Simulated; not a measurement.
## (GaAs)12/(InAs)6 zinc blende (001) superlattice on GaAs

A (001) superlattice of 12 double layers of GaAs and 6 of InAs (both in the zinc blende type), in-plane lattice that of GaAs; the cell holds Ga12As18In6.

All values below come from PBE (plane waves to 420 eV, PAW). Spin–orbit coupling is left out; PBE gaps are too small against experiment. Its k-point mesh 8×8×1, Fermi–Dirac width 0.01 eV.

| Quantity | Result |
|---|---|
| period | 54.38 Å |
| in-plane lattice vector | 4.064 Å |
| strain of bulk InAs held on this lattice, in plane and along the normal | -7.10 %, then +7.24 % |
| PBE gap of the superlattice over the mesh and listed points off it | under 0.05 eV, a closing that PBE's small gaps can cause |

```xyz
36
Lattice="4.0642 0.0000 0.0000 0.0000 4.0642 0.0000 0.0000 0.0000 54.3790" Properties=species:S:1:pos:R:3 pbc="T T T"
Ga     0.0000     0.0000     0.1215
As     2.0321     0.0000     1.5588
Ga     2.0321     2.0321     2.9958
As     0.0000     2.0321     4.4314
Ga     0.0000     0.0000     5.8681
As     2.0321     0.0000     7.3039
Ga     2.0321     2.0321     8.7409
As     0.0000     2.0321    10.1772
Ga     0.0000     0.0000    11.6143
As     2.0321     0.0000    13.0510
Ga     2.0321     2.0321    14.4882
As     0.0000     2.0321    15.9252
Ga     0.0000     0.0000    17.3623
As     2.0321     0.0000    18.7995
Ga     2.0321     2.0321    20.2362
As     0.0000     2.0321    21.6733
Ga     0.0000     0.0000    23.1096
As     2.0321     0.0000    24.5466
Ga     2.0321     2.0321    25.9824
As     0.0000     2.0321    27.4191
Ga     0.0000     0.0000    28.8547
As     2.0321     0.0000    30.2917
Ga     2.0321     2.0321    31.7290
As     0.0000     2.0321    33.1530
In     0.0000     0.0000    34.8228
As     2.0321     0.0000    36.4796
In     2.0321     2.0321    38.1372
As     0.0000     2.0321    39.7967
In     0.0000     0.0000    41.4555
As     2.0321     0.0000    43.1147
In     2.0321     2.0321    44.7740
As     0.0000     2.0321    46.4328
In     0.0000     0.0000    48.0923
As     2.0321     0.0000    49.7499
In     2.0321     2.0321    51.4067
As     0.0000     2.0321    53.0765
```
